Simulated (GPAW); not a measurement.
## How far to go with the k-point mesh: SnO (P4mm, 4 atoms in the cell)

```
SnO
1.0
    3.78100     0.00000     0.00000
    0.00000     3.78100     0.00000
    0.00000     0.00000     4.81580
Sn O
2 2
Direct
  0.50000   0.00000   0.77238
  0.00000   0.50000   0.23800
  0.50000   0.50000   0.00000
  0.00000   0.00000   0.00000
```

Method of the run: PBEsol, GPAW PAW datasets PBEsol (made by gpaw-setup) (plane waves; GPAW).

Base settings: mode = pw; ecut = 950 eV; xc = PBEsol; kpts = 3 3 3; mesh shift (steps) = 0 0 0; occupations.name = fermi-dirac; occupations.width = 0.02 eV; nbands = -4; convergence.bands = -2; symmetry.symmorphic = false.

The second cell is the first with its lattice scaled by 0.98.

Only quantities that move along the ladder and can be compared are tabulated.

The count of work is k-points × plane waves × bands × iterations; it is no time. 

The starting cell has typed, rounded lattice constants, without a prior relaxation at this level. Its lattice was rescaled by up to half a per cent. One atom was moved a little off its site on purpose. In the base run, forces exceed 1 eV/Å.

Steps (kpts): 2 2 1; 2 2 2; 3 3 2; 3 3 3; 4 4 3; 5 5 4; 6 6 5; 7 7 6; 8 8 7; 9 9 7; 11 11 9; 14 14 11.

Q: What is the coarsest kpts that holds the free energy within 5 meV/atom of the last step, with all finer ones?

A: 3 3 2, at 0.031 of the last step's count of work; the step before is off by 29 meV/atom.

Q: What is the coarsest kpts that holds the energy of the compressed cell less the first within 0.2 meV/atom of the last step, with all finer ones?

A: 9 9 7, at 0.36 of the last step's count of work; the step before is off by 0.25 meV/atom.

Q: What is the coarsest kpts that holds the forces within 0.02 eV/Å?

A: Not settled: the last two steps still differ by 0.012 eV/Å, over half the tolerance, so the ladder does not show it. From 4 4 3 on the differences scatter between 0.006 and 0.015 eV/Å without shrinking, though the free energy has settled by 6 6 5. This points to forces left loose by the self-consistency threshold rather than to the mesh.

| kpts | free energy less the last step's (meV/atom) | energy of the compressed cell less the first (meV/atom) | largest difference of a force vector from the last step's (eV/Å) | count of work / last |
|---|---|---|---|---|
| 2 2 1 | 3.59 | 21.01 | 0.400 | 0.017 |
| 2 2 2 | -29.16 | 28.16 | 0.221 | 0.037 |
| 3 3 2 | -1.23 | 38.02 | 0.039 | 0.031 |
| 3 3 3 | -4.58 | 37.10 | 0.091 | 0.028 |
| 4 4 3 | 2.47 | 38.59 | 0.009 | 0.062 |
| 5 5 4 | 0.62 | 39.53 | 0.015 | 0.098 |
| 6 6 5 | 0.04 | 38.63 | 0.008 | 0.19 |
| 7 7 6 | -0.03 | 39.08 | 0.009 | 0.22 |
| 8 8 7 | 0.00 | 38.75 | 0.006 | 0.36 |
| 9 9 7 | 0.01 | 39.02 | 0.013 | 0.36 |
| 11 11 9 | 0.00 | 38.99 | 0.012 | 0.63 |
| 14 14 11 | 0.00 | 39.00 | 0.000 | 1.0 |

The energy difference between the two cells stays within 1 meV/atom of the last step's from 4 4 3 on, the total only from 5 5 4 on. At 4 4 3 much of the error is common to both cells and cancels. This does not hold on finer meshes: at 6 6 5 and 8 8 7 the difference is further from its last value than the total is.
